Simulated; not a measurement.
Start of a relaxation of Ge/AlAs (001) superlattice on Ge, mixed-anion interfaces in a 2x1 pattern:

```
CELL_PARAMETERS angstrom
      8.15530     0.00000     0.00000
      0.00000     4.07765     0.00000
      0.00000     0.00000    34.35115
ATOMIC_POSITIONS crystal
  As 0.25000 0.00000 0.00000
  Ge 0.75000 0.00000 0.00000
  Ge 0.25000 0.50000 0.04185
  Ge 0.75000 0.50000 0.04185
  Ge 0.00000 0.50000 0.08370
  Ge 0.50000 0.50000 0.08370
  Ge 0.00000 0.00000 0.12556
  Ge 0.50000 0.00000 0.12556
  Ge 0.25000 0.00000 0.16741
  Ge 0.75000 0.00000 0.16741
  Ge 0.25000 0.50000 0.20926
  Ge 0.75000 0.50000 0.20926
  Ge 0.00000 0.50000 0.25111
  Ge 0.50000 0.50000 0.25111
  Ge 0.00000 0.00000 0.29296
  Ge 0.50000 0.00000 0.29296
  Ge 0.25000 0.00000 0.33482
  Ge 0.75000 0.00000 0.33482
  Ge 0.25000 0.50000 0.37667
  Ge 0.75000 0.50000 0.37667
  Ge 0.00000 0.50000 0.41852
  Ge 0.50000 0.50000 0.41852
  Ge 0.00000 0.00000 0.46037
  Ge 0.50000 0.00000 0.46037
  As 0.25000 0.00000 0.50222
  Ge 0.75000 0.00000 0.50222
  Al 0.25000 0.50000 0.54370
  Al 0.75000 0.50000 0.54370
  As 0.00000 0.50000 0.58519
  As 0.50000 0.50000 0.58519
  Al 0.00000 0.00000 0.62667
  Al 0.50000 0.00000 0.62667
  As 0.25000 0.00000 0.66815
  As 0.75000 0.00000 0.66815
  Al 0.25000 0.50000 0.70963
  Al 0.75000 0.50000 0.70963
  As 0.00000 0.50000 0.75111
  As 0.50000 0.50000 0.75111
  Al 0.00000 0.00000 0.79259
  Al 0.50000 0.00000 0.79259
  As 0.25000 0.00000 0.83407
  As 0.75000 0.00000 0.83407
  Al 0.25000 0.50000 0.87556
  Al 0.75000 0.50000 0.87556
  As 0.00000 0.50000 0.91704
  As 0.50000 0.50000 0.91704
  Al 0.00000 0.00000 0.95852
  Al 0.50000 0.00000 0.95852
```

Level of theory: PBE (plane waves to 420 eV, PAW). Scalar-relativistic, without spin–orbit coupling. Its k-point mesh 4×8×1, Fermi–Dirac width 0.01 eV.

Held fixed: cell quantities a, b, angles; free forces relaxed under 0.025 eV/Å.

**Question.** What does it relax into, and how much energy is released?

**Answer.** The energy falls by 0.116 eV, and the end has space group Pmm2, which the start had and the run cannot lower.

```
CELL_PARAMETERS angstrom
      8.15530     0.00000     0.00000
      0.00000     4.07765     0.00000
      0.00000     0.00000    34.38088
ATOMIC_POSITIONS crystal
  As 0.25000 0.00000 0.99919
  Ge 0.75000 0.00000 0.99995
  Ge 0.25000 0.50000 0.04324
  Ge 0.75000 0.50000 0.04081
  Ge 0.99491 0.50000 0.08372
  Ge 0.50509 0.50000 0.08372
  Ge 0.00268 0.00000 0.12544
  Ge 0.49732 0.00000 0.12544
  Ge 0.25000 0.00000 0.16794
  Ge 0.75000 0.00000 0.16670
  Ge 0.25000 0.50000 0.20967
  Ge 0.75000 0.50000 0.20862
  Ge 0.99849 0.50000 0.25098
  Ge 0.50151 0.50000 0.25098
  Ge 0.99840 0.00000 0.29283
  Ge 0.50160 0.00000 0.29283
  Ge 0.25000 0.00000 0.33398
  Ge 0.75000 0.00000 0.33530
  Ge 0.25000 0.50000 0.37565
  Ge 0.75000 0.50000 0.37746
  Ge 0.00390 0.50000 0.41829
  Ge 0.49610 0.50000 0.41829
  Ge 0.99343 0.00000 0.46007
  Ge 0.50657 0.00000 0.46007
  As 0.25000 0.00000 0.50165
  Ge 0.75000 0.00000 0.50400
  Al 0.25000 0.50000 0.54432
  Al 0.75000 0.50000 0.54394
  As 0.00076 0.50000 0.58553
  As 0.49924 0.50000 0.58553
  Al 0.00240 0.00000 0.62705
  Al 0.49760 0.00000 0.62705
  As 0.25000 0.00000 0.66901
  As 0.75000 0.00000 0.66776
  Al 0.25000 0.50000 0.71034
  Al 0.75000 0.50000 0.70937
  As 0.99857 0.50000 0.75118
  As 0.50143 0.50000 0.75118
  Al 0.99862 0.00000 0.79262
  Al 0.50138 0.00000 0.79262
  As 0.25000 0.00000 0.83336
  As 0.75000 0.00000 0.83457
  Al 0.25000 0.50000 0.87464
  Al 0.75000 0.50000 0.87618
  As 0.00343 0.50000 0.91679
  As 0.49657 0.50000 0.91679
  Al 0.99620 0.00000 0.95835
  Al 0.50380 0.00000 0.95835
```
